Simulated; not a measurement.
The reference is CsPbCl3 in the cubic perovskite structure (space group Pm-3m, No. 221; a = 5.619 Å).

Levels (PAW): PBEsol (420 eV, no SOC); r2SCAN (500 eV, no SOC).

Its gap is 1.83 eV with PBEsol and 2.33 eV with r2SCAN.

It is then changed as follows: cell and atoms relaxed at a pressure of 9 GPa.

With PBEsol the gap becomes 0.56 eV.

Q: If the r2SCAN correction stayed the same, what would the r2SCAN gap be, and what does the r2SCAN run give?

A: A rigid correction of +0.50 eV gives 1.06 eV. The r2SCAN run gives 0.96 eV, so the correction itself changes by -0.10 eV.

Single points use the geometry relaxed with PBEsol. Spin-orbit coupling, missing from the scalar runs, can matter with Pb. Load acts through the strain it causes; cell and atoms are relaxed under it. No phonon test of stability was made. No other phases were tried under pressure. Many cubic perovskites are stable only at high temperature; tilts and polar distortions were not tested. This is not the structure that CsPbCl3 has at room temperature and ambient pressure.
